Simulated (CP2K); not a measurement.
Input and output of a zone-centre phonon calculation for KCl (Fm-3m, 2 atoms in the cell) (CP2K).

Computed with PBE, GPW, DZVP-MOLOPT-SR-GTH basis, GTH-PBE potentials (GTH_POTENTIALS) run with CP2K.

```
KCl
1.0
    4.43436     0.00000     0.00000
    2.21718     3.84027     0.00000
    2.21718     1.28009     3.62064
K Cl
1 1
Direct
  0.00000   0.00000   0.00000
  0.50000   0.50000   0.50000
```

Reference input (self-consistent single point, DFT PBE, GPW, DZVP-MOLOPT-SR-GTH basis, GTH-PBE potentials (GTH_POTENTIALS)): CUTOFF = 500 Ry; REL_CUTOFF = 50 Ry; SMEAR/METHOD = FERMI_DIRAC; ELECTRONIC_TEMPERATURE = 232.09 K; KPOINTS/SCHEME = MONKHORST-PACK 3 3 3; XC_FUNCTIONAL = PBE; K/BASIS_SET = DZVP-MOLOPT-SR-GTH-q9; K/POTENTIAL = GTH-PBE-q9; Cl/BASIS_SET = DZVP-MOLOPT-SR-GTH-q7; Cl/POTENTIAL = GTH-PBE-q7; METHOD = GPW; EPS_DEFAULT = 1e-10. This run's input differs from it in these lines:

```diff
@@ -2,3 +2,3 @@
   PROJECT calc
-  RUN_TYPE ENERGY_FORCE
+  RUN_TYPE VIBRATIONAL_ANALYSIS
   PRINT_LEVEL MEDIUM
@@ -7,3 +7,2 @@
   METHOD Quickstep
-  STRESS_TENSOR ANALYTICAL
   &DFT
@@ -14,2 +13,3 @@
       EPS_DEFAULT 1E-10
+      EXTRAPOLATION USE_GUESS
     &END QS
@@ -22,3 +22,3 @@
       SCF_GUESS ATOMIC
-      EPS_SCF 1E-6
+      EPS_SCF 1E-8
       MAX_SCF 100
@@ -33,9 +33,5 @@
       &END MIXING
-      &SMEAR ON
-        METHOD FERMI_DIRAC
-        ELECTRONIC_TEMPERATURE [K] 232.09
-      &END SMEAR
     &END SCF
     &KPOINTS
-      SCHEME MONKHORST-PACK 3 3 3
+      SCHEME MONKHORST-PACK 5 5 5
     &END KPOINTS
@@ -46,12 +42,2 @@
     &PRINT
-      &MO
-        EIGENVALUES T
-        OCCUPATION_NUMBERS T
-        NDIGITS 8
-        FILENAME mo
-        &EACH
-          QS_SCF 0
-        &END EACH
-        ADD_LAST NUMERIC
-      &END MO
       &MULLIKEN ON
@@ -82,6 +68,13 @@
     &END FORCES
-    &STRESS_TENSOR ON
-    &END STRESS_TENSOR
   &END PRINT
 &END FORCE_EVAL
+&VIBRATIONAL_ANALYSIS
+  DX 0.01
+  FULLY_PERIODIC T
+  NPROC_REP 1
+  &PRINT
+    &PROGRAM_RUN_INFO ON
+    &END PROGRAM_RUN_INFO
+  &END PRINT
+&END VIBRATIONAL_ANALYSIS
```

Log, with long lists cut:

```
 GLOBAL| Method name                                                        CP2K
 GLOBAL| Project name                                                       calc
 GLOBAL| Run type                                           VIBRATIONAL_ANALYSIS

 CELL| Volume [angstrom^3]:                                            61.656305
   [... lines left out ...]
     4 Cl  -2.270343E-01  1.272075E-07  8.985702E-08  2.386885E-01 -2.933420E-07
     5 Cl   1.272647E-07 -2.270415E-01  1.136189E-06 -2.929338E-07  2.386962E-01
     6 Cl   8.987576E-08 -3.388248E-06 -2.270294E-01 -2.070304E-07  3.863395E-06

                   6
     1 K    8.985167E-08
     2 K    1.135557E-06
     3 K   -2.270326E-01
     4 Cl  -2.073973E-07
     5 Cl  -1.257729E-06
     6 Cl   2.386834E-01

 VIB| Cartesian Low frequencies ---
 VIB| -3.3244041E-03 -3.3205425E-03 -3.3140228E-03  4.5166945E-01  4.5168364E-01
 VIB|  4.5169559E-01

 VIB| Eigenvectors before removal of rotations and translations

                   1             2             3             4             5
     1 K    3.470100E-01  9.288310E-02 -6.346930E-01 -8.872240E-02 -6.558083E-01
     2 K   -4.440944E-01 -4.859341E-01 -3.139039E-01 -2.425344E-02  1.781026E-01
     3 K   -4.628774E-01  5.358477E-01 -1.746458E-01  6.779745E-01 -7.945448E-02
     4 Cl   3.255370E-01  8.713693E-02 -5.954447E-01  9.457894E-02  6.990447E-01
     5 Cl  -4.166228E-01 -4.558619E-01 -2.944962E-01  2.584906E-02 -1.898580E-01
     6 Cl  -4.342348E-01  5.026979E-01 -1.638462E-01 -7.226876E-01  8.469002E-02

                   6
     1 K   -1.736821E-01
     2 K   -6.601544E-01
     3 K   -4.634928E-02
     4 Cl   1.851208E-01
     5 Cl   7.036854E-01
     6 Cl   4.939204E-02

 VIB| Frequencies after removal of the rotations and translations

 VIB| Internal  Low frequencies ---
 VIB|  4.5164417E-01  4.5165842E-01  4.5167036E-01

 VIB|                        NORMAL MODES - CARTESIAN DISPLACEMENTS
 VIB|
 VIB|                         1                    2                    3
 VIB|Frequency (cm^-1)  1.4749677760E+02    1.4749910419E+02    1.4750105406E+02
 VIB|Red.Masses (a.u.)  3.7097832612E+01    3.7097832612E+01    3.7097832612E+01
 VIB|Frc consts (a.u.)  3.0542532645E-02    3.0543496196E-02    3.0544303743E-02
  ATOM  EL               X     Y     Z       X     Y     Z       X     Y     Z
     1  K              -0.09 -0.02  0.67    0.64 -0.18  0.08    0.17  0.65  0.05
     2  Cl              0.10  0.03 -0.73   -0.71  0.20 -0.09   -0.19 -0.71 -0.05
```

A single self-consistency cycle took 13 iterations; the run needs one for each displaced geometry.

Summary of the result:
- Zone-centre optical frequencies (cm⁻¹; negative means imaginary) = 147.5, 147.5, 147.5 (one threefold degenerate mode: the transverse optical frequency, as LO–TO splitting is not included)

The starting cell has typed, rounded lattice constants, without a prior relaxation at this level. Its lattice was rescaled by up to half a per cent. Values carry the incompleteness of an atom-centred basis.

Cost on one core of a shared machine: roughly 3 min.
